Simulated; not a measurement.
Data:

```xyz
6
Lattice="-1.8669 1.8994 4.8376 1.9319 -1.8994 4.8631 1.8669 1.8994 -4.8376" Properties=species:S:1:pos:R:3 pbc="T T T"
Ti     0.0313     1.8994     2.4252
Ti    -0.0150     0.0000     0.0000
O     -0.0164     1.8994     0.4225
O      0.0602     0.0000     7.6984
O      0.0326     0.0000     2.0026
O      0.0211     1.8994     4.4275
```

No spin polarisation.

Calculations: PBE, no spin-orbit coupling. Γ-centred 12×12×12 mesh, Fermi–Dirac width 0.05 eV.

Question: Predict the stress and band gap.

Answer: Stress (xx, yy, zz, yz, xz, xy; compression positive): (0.01, -0.05, 0.00, 0.00, -0.65, 0.00) GPa
Band gap: 2.13 eV

The cells carry an imposed strain or load. Whether these cells are dynamically stable was not tested. All final runs are without spin polarisation. The cell was made from TiO₂ in the anatase structure (space group I4_1/amd, No. 141) by this change: tensor shear ε_xz = +0.67 %.
